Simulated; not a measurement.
Strongest site found for several adsorbates on anatase TiO2 (101) (O on top).

Host crystal: anatase TiO2, with a band gap (PBE, scalar-relativistic without spin-orbit coupling).

The numbers are results of PBE (plane waves to 420 eV, PAW), not measurements.

Counted are starts at which the adsorbate stayed whole and on top. Thin slabs; no dispersion, zero-point or thermal terms; negative values mean binding.

```csv
"adsorbate, area an adsorbate",reference,bonded to,E_ads (eV),shortest bond to the host (Å)
"F, 20 Å²",½ F2(g),Ti,-0.77,1.76
"H, 20 Å²",½ H2(g),O,0.26,0.97
"Cl, 40 Å²",½ Cl2(g),Ti,0.91,[?]
"F, 40 Å²",½ F2(g),Ti,[?],1.77
"OH, 20 Å²",H2O(g) − ½ H2(g),Ti,2.29,[?]
"OH, 40 Å²",H2O(g) − ½ H2(g),Ti,2.29,2.09
"H, 40 Å²",½ H2(g),O,0.24,0.97
```

Task: Complete the blanks.

Result: 
- Cl, 40 Å², shortest bond to the host (Å): 2.42
- F, 40 Å², E_ads (eV): -0.80
- OH, 20 Å², shortest bond to the host (Å): 2.08
